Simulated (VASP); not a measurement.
## Mg2Ge: stress against strain

Mg2Ge (antifluorite, Fm-3m, 21.395 Å³/atom and stress up to 0.05 GPa in the relaxed cell, cube axes along x, y and z) under a strain ε along a cube axis (axis z), the other axes held. PBEsol in VASP (plane waves, PAW), 480 eV, 8×8×8 Γ-centred mesh, Gaussian smearing 0.05 eV; ions are relaxed, or left where forces stay under 0.02 eV/Å, within the symmetry of each cell. Stress is positive for a compressed cell.

Here s stands for strain and y for stress zz.

```csv
strain (%),stress zz (GPa)
-1.50,1.79
-1.00,1.20
-0.50,0.62
0.00,0.05
0.50,-0.51
1.00,-1.06
1.50,-1.60
3.00,?
```

### Question
Fit y against s with a straight line, and predict the withheld value at s = 3.00.

### Answer
Means: s 0, y 0.070. About the means, the sum of products is -7.9100 and the sum of squares of s is 7.0000; the slope is their ratio. Least squares gives y = 0.070 - 1.1300·s. Residuals (row less fit): 0.025, 0.000, -0.015, -0.020, -0.015, 0.000, 0.025; standard error 0.020 (degrees of freedom: 5). The slope gives the elastic constant C11 = 113.0 ± 0.8 GPa (± standard error of the fit, which holds the terms cut off). At the withheld row, y = 0.070 - 1.1300 × 3.0 = -3.320 GPa. The calculation gives -3.16 GPa, 0.160 GPa above the prediction (3.2 % of the range of y in the table). The row lies outside the fitted rows, so this is an extrapolation. From the scatter of the fitted rows alone, a prediction at this place has a standard error of 0.032 GPa, so the miss is 5.0 times that.

A polynomial of degree 2 through the 12 other runs of the series gives -3.15 there, so most of the miss is curvature that the fit leaves out. This level leaves no gap over 0.05 eV at strain -1.50, -1.00, -0.50, 1.50, 3.00 %. Rows are the converged runs of the series near zero and its far end, less any whose ions stayed unrelaxed beside relaxed ones; series whose fitted rows scatter by over a few per cent of the range, as at a crossing or softening among them, aren't shown in this form. Most that stay on the fit to the last digits aren't either.
